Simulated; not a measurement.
# A self-consistent single point of Cs2O2 (Imm2, 4 atoms in the cell) with the unnamed code

Method of the run: PBEsol, default PAW files made with PBE (plane waves; the unnamed code).

This input was run:

Unnamed-code input:
```yaml
crystal:
  lattice:
    - [-2.15602100, 3.20259200, 3.75993600]
    - [2.15602100, -3.20259200, 3.75993600]
    - [2.15602100, 3.20259200, -3.75993600]
  atoms:
    - { symbol: Cs, position: [0.26020900, 0.26020900, 0.00000000] }
    - { symbol: Cs, position: [0.74644000, 0.74644000, 0.00000000] }
    - { symbol: O, position: [0.61720000, 0.00000000, 0.61720000] }
    - { symbol: O, position: [0.38280000, 0.00000000, 0.38280000] }
basis:
  ecutwfc: 420.0
kpoints:
  mp_grid: { grid: [7, 7, 7] }
hamiltonian:
  xc: pbesol
  pseudopotentials: { kind: paw }
scf:
  occupations: { method: fixed }
output:
  forces: true
  eigenvalues: true
  stress: true
```

The program printed (abridged):

```
WARN dft: RAYON_NUM_THREADS=1 ignored (pool sized by the plan → 1); use --threads N
Pseudopotentials: kind: paw
Pseudopotential: Cs, paw, valence charge 9
Pseudopotential: O, paw, valence charge 6
Crystal: 4 atoms, lattice volume = 103.847 Å³
Basis set: ecut = 420 eV, 2005 PW (Γ), exchange–correlation on 80×80×80 points (8 copies of the dense FFT grid, shifted against one another)
Bands: 19, of which v1, the nominal top of the filled ones, is band 15 counted from 1 (14 counted from 0)
Symmetry: 4 space group operations
Space group: Imm2 (ITA 44), of the structure as read, at distance tolerance 4.7e-5 Å
k-points: 64 of 343 (time reversal used)
PAW frozen core: Cs, regenerated for the run's functional, and the local potential with it
PAW frozen core: O, regenerated for the run's functional, and the local potential with it
Initial density: superposition of atomic densities (neutral atoms: chi_scale 0, normalization atom), corrected by the library's trained network
Initial wavefunctions: pseudopotential atomic-orbital guess
Eigensolver: davidson
Functional: x = pbesol(κ = 0.804, μ = 0.12345679012345678), c = pbesol(β = 0.046)
SCF iter   1: F=—  HF=-12292.579192 eV  |F-HF|=—  |Δ(HF+E_count)|=         —  Δρ=1.22e-2  dr2=1.53e-1  ethr=1.77e-3  ⟨swp⟩=4.4  Hψ=5727  notcnv=0  defer=112
all-band conjugate gradients solve this SCF's bands
preconditioner: auto → none
SCF iter   2: F=—  HF=-12292.572825 eV  |F-HF|=—  |Δ(HF+E_count)|=   6.37e-3  Δρ=1.04e-2  dr2=1.14e-1  ethr=5.09e-4  ⟨swp⟩=2.7  Hψ=2742  notcnv=0  defer=124
SCF iter   3: F=—  HF=-12292.545032 eV  |F-HF|=—  |Δ(HF+E_count)|=   2.78e-2  Δρ=1.09e-3  dr2=7.58e-4  ethr=3.79e-4  ⟨swp⟩=2.1  Hψ=1710  notcnv=0  defer=118
SCF iter   4: F=—  HF=-12292.545517 eV  |F-HF|=—  |Δ(HF+E_count)|=   4.86e-4  Δρ=2.83e-4  dr2=4.31e-5  ethr=2.53e-6  ⟨swp⟩=2.0  Hψ=2784  notcnv=0  defer=128
SCF iter   5: F=—  HF=-12292.545569 eV  |F-HF|=—  |Δ(HF+E_count)|=   5.16e-5  Δρ=5.78e-5  dr2=1.56e-6  ethr=1.44e-7  ⟨swp⟩=2.0  Hψ=1927  notcnv=0  defer=65
SCF iter   6: F=-12292.545572 eV  HF=-12292.545572 eV  |F-HF|=9.05e-8  |Δ(HF+E_count)|=   3.21e-6  Δρ=1.08e-5  dr2=5.64e-8  ethr=3.33e-10  ⟨swp⟩=7.8  Hψ=7147  notcnv=0
SCF 1 converged in 6 iterations: F = -12292.545572 eV  dr2 = 5.64e-8
SCF converged after 6 iterations
Free energy (F): -12292.545572 eV
Harris-Foulkes:  -12292.545572 eV  (|F-HF|=9.05e-8)
Internal energy: -12292.545572 eV  (E = F + TS)
E sigma→0 (E₀):  -12292.545572 eV
Fermi energy:    6.736113 eV
--- Per-component energies (eV) ---
  E_band       = -86.019990
  E_kinetic    = 632.998675
  E_local      = -1420.682327  (includes V_loc(G=0)·N_el)
  E_nonlocal   = 159.264050
  E_hartree    = 548.248664
  E_xc         = -492.868006
  E_vxc        = -441.644437  (∫ρ·V_xc dr)
  E_paw        = -10269.778468  (= ΣΔE_a)
  E_vpaw       = -112.458962  (= ΣTr[D̂ρ^β])
  E_aug_tail   = 0.004702  (compensation charges beyond the density's cutoff)
  E_ewald      = -1450.091758
  E_core_change = 0.358896  (= ΣΔE_core)
  E_smearing   = -0.000000  (= −TS)
  E_closure    = -0.000000  (closes the sum)
  Σ components = -12292.545572   (vs F -12292.545572, Δ=0.00e0)
--- Forces (eV/Å), atoms counted from 1 ---
  atom   1  Cs     0.00000000     0.00000000    -0.02491656
  atom   2  Cs    -0.00000000    -0.00000000    -0.04375044
  atom   3  O     -0.00000000    -0.33594937     0.03433431
  atom   4  O      0.00000000     0.33594937     0.03433431
  max |Σ_I F_I| component: 1.61e-6 eV/Å
--- Stress (GPa, compression-positive) ---
       -0.620232      -0.000000      -0.000000
       -0.000000      -1.261174       0.000000
       -0.000000       0.000000      -0.719700
  P = ⅓ Tr σ = -0.8670 GPa (-8.670 kbar)
  The stress holds the Pulay correction. Without it, at fixed plane waves, as pw.x and ABINIT print it: P = -1.1332 GPa
--- Band table (eV; the first three rows and the last of 64) ---
  k-point 0: bands = ["-15.4777", "-14.7789", "-13.4144", "-7.6229", "-2.6727", "-2.4532", "-1.7719", "-1.5944", "-1.4495", "-1.1427", "1.3590", "2.8339", "2.8679", "5.9859", "6.7361", "8.5859", "8.8766", "9.5896", "10.9299"]
  k-point 1: bands = ["-15.4126", "-14.7964", "-13.4656", "-7.6215", "-2.5604", "-2.5480", "-1.8927", "-1.6802", "-1.3561", "-1.3066", "1.3794", "2.8651", "3.0042", "5.9968", "6.6241", "8.7346", "9.4578", "9.9031", "11.2090"]
  k-point 2: bands = ["-15.2496", "-14.8345", "-13.5977", "-7.6187", "-2.7315", "-2.5849", "-2.1494", "-1.7199", "-1.3893", "-1.1948", "1.4256", "2.9954", "3.2183", "6.0141", "6.3129", "9.1353", "9.9677", "10.6226", "10.9078"]
  k-point 63: bands = ["-15.0667", "-15.0258", "-13.6415", "-7.7477", "-2.8283", "-2.4279", "-2.1697", "-1.4309", "-1.0420", "-1.0002", "1.5067", "2.8373", "3.1637", "6.0694", "6.2229", "9.0627", "10.3765", "10.6090", "10.7274"]
```

The run converged in 6 iterations.

The starting cell comes from a database of computed structures (which also holds hypothetical and non-ambient phases and stackings), without a prior relaxation at this level. Its lattice was rescaled by up to half a per cent. One atom was moved a little off its site on purpose. The unnamed code's pressure includes its estimate of the finite-basis (Pulay) stress.
